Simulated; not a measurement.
Start of a relaxation of MoSi2N4 on MoSi2N4 on MoSi2N4 (facing atoms over hollows or bridges):

```yaml
crystal:
  lattice:
    - [2.89406, 0.00000, 0.00000]
    - [-1.44703, 2.50633, 0.00000]
    - [0.00000, 0.00000, 45.20000]
  atoms:
    - { symbol: N, position: [0.66667, 0.33333, 0.19912] }
    - { symbol: Si, position: [0.00000, 0.00000, 0.21018] }
    - { symbol: N, position: [0.00000, 0.00000, 0.24889] }
    - { symbol: Mo, position: [0.33333, 0.66666, 0.27655] }
    - { symbol: N, position: [0.00000, 0.00000, 0.30420] }
    - { symbol: Si, position: [0.00000, 0.00000, 0.34292] }
    - { symbol: N, position: [0.66667, 0.33333, 0.35398] }
    - { symbol: N, position: [0.00000, 0.00000, 0.42257] }
    - { symbol: Si, position: [0.33333, 0.66666, 0.43363] }
    - { symbol: N, position: [0.33333, 0.66666, 0.47235] }
    - { symbol: Mo, position: [0.66667, 0.33333, 0.50000] }
    - { symbol: N, position: [0.33333, 0.66666, 0.52765] }
    - { symbol: Si, position: [0.33333, 0.66666, 0.56637] }
    - { symbol: N, position: [0.00000, 0.00000, 0.57743] }
    - { symbol: N, position: [0.33333, 0.66666, 0.64602] }
    - { symbol: Si, position: [0.66667, 0.33333, 0.65708] }
    - { symbol: N, position: [0.66667, 0.33333, 0.69580] }
    - { symbol: Mo, position: [0.00000, 0.00000, 0.72345] }
    - { symbol: N, position: [0.66667, 0.33333, 0.75111] }
    - { symbol: Si, position: [0.66667, 0.33333, 0.78982] }
    - { symbol: N, position: [0.33333, 0.66666, 0.80088] }
```

Calculation: PBE+D3(BJ) (plane waves to 420 eV, PAW). Spin–orbit coupling is left out; the runs are not spin-polarised. Its k-point mesh 12×12×1, Fermi–Dirac width 0.01 eV. A dipole correction is on.

Held fixed: the whole cell; free forces relaxed under 0.012 eV/Å.

Task: What does it relax into, and how much energy is released?

Result: The energy falls by 0.031 eV, and the end has space group P3m1, which the start had and the run cannot lower; the largest move of an atom within the cell is 0.231 Å (Si2).

```yaml
crystal:
  lattice:
    - [2.89406, 0.00000, 0.00000]
    - [-1.44703, 2.50633, 0.00000]
    - [0.00000, 0.00000, 45.20000]
  atoms:
    - { symbol: N, position: [0.66667, 0.33333, 0.20399] }
    - { symbol: Si, position: [0.00000, 0.00000, 0.21529] }
    - { symbol: N, position: [0.00000, 0.00000, 0.25379] }
    - { symbol: Mo, position: [0.33333, 0.66667, 0.28129] }
    - { symbol: N, position: [0.00000, 0.00000, 0.30878] }
    - { symbol: Si, position: [0.00000, 0.00000, 0.34725] }
    - { symbol: N, position: [0.66667, 0.33333, 0.35843] }
    - { symbol: N, position: [0.00000, 0.00000, 0.42283] }
    - { symbol: Si, position: [0.33333, 0.66667, 0.43404] }
    - { symbol: N, position: [0.33333, 0.66667, 0.47251] }
    - { symbol: Mo, position: [0.66667, 0.33333, 0.50000] }
    - { symbol: N, position: [0.33333, 0.66667, 0.52749] }
    - { symbol: Si, position: [0.33333, 0.66667, 0.56596] }
    - { symbol: N, position: [0.00000, 0.00000, 0.57714] }
    - { symbol: N, position: [0.33333, 0.66667, 0.64155] }
    - { symbol: Si, position: [0.66667, 0.33333, 0.65276] }
    - { symbol: N, position: [0.66667, 0.33333, 0.69123] }
    - { symbol: Mo, position: [0.00000, 0.00000, 0.71872] }
    - { symbol: N, position: [0.66667, 0.33333, 0.74622] }
    - { symbol: Si, position: [0.66667, 0.33333, 0.78472] }
    - { symbol: N, position: [0.33333, 0.66667, 0.79602] }
```
